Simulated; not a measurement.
**A computed series for CsGeBr3: element substitutions**

Start from CsGeBr3 in the cubic perovskite structure (space group Pm-3m, No. 221; a = 5.6096 Å; a cell from a computed database, its experimental status unchecked).

Each row replaces one element on all its sites; cell and atoms are relaxed.

Computed with PBE (PAW; 420 eV plane waves; scalar-relativistic without spin-orbit coupling), earlier PAW set.

```
change   band gap  shortest interatomic distance
-------  --------  -----------------------------
base      0.76 eV                        2.805 Å
Br → As      zero                        2.607 Å
Cs → Na       [?]                            [?]
Br → F    2.05 eV                        2.281 Å
```

Complete the table.


- Cs → Na, band gap: 0.51 eV
- Cs → Na, shortest interatomic distance: 2.752 Å

No phonon test of stability was made. As relaxed here, CsGeAs3, NaGeBr3 and CsGeF3 are hypothetical phases, not in the database extracts checked. The final runs are not spin-polarised. Many cubic perovskites are stable only at high temperature; tilts and polar distortions were not tested.
